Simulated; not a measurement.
## A computed series for ZnSnP2: response to strain

Base system: ZnSnP$_{2}$ in the chalcopyrite structure (space group I-42d, No. 122; a = 5.650 Å, c = 11.325 Å). Axes: x, y, z lie along a, b, c of the conventional cell.

Strains are applied to the cell and any free atomic positions relax; under biaxial strain the out-of-plane vector relaxes too.

Levels (PAW): r2SCAN (500 eV, without spin-orbit coupling); HSE06 (420 eV, without spin-orbit coupling).

Band gaps by level, all at the geometries relaxed with r2SCAN:

| case | r2SCAN | HSE06 |
|---|---|---|
| base | 1.25 eV | 1.68 eV |
| biaxial strain −4.55 %, plane normal [001], relaxed out of plane | 1.08 eV | … |
| strain tensor (xx, yy, zz, yz, xz, xy) = (−1.32, +0.64, +0.14, −0.39, −0.96, +0.77) % | 1.14 eV | … |
| strain tensor (xx, yy, zz, yz, xz, xy) = (+0.60, +0.50, −1.82, −1.50, +0.58, −1.07) % | 1.11 eV | … |

Question: Complete the table.

Answer: 
- biaxial strain −4.55 %, plane normal [001], relaxed out of plane, HSE06: 1.49 eV
- strain tensor (xx, yy, zz, yz, xz, xy) = (−1.32, +0.64, +0.14, −0.39, −0.96, +0.77) %, HSE06: 1.57 eV
- strain tensor (xx, yy, zz, yz, xz, xy) = (+0.60, +0.50, −1.82, −1.50, +0.58, −1.07) %, HSE06: 1.54 eV

Single points use the geometry relaxed with r2SCAN. HSE06 gaps are upper bounds (no full band path). Whether these cells are dynamically stable was not tested.
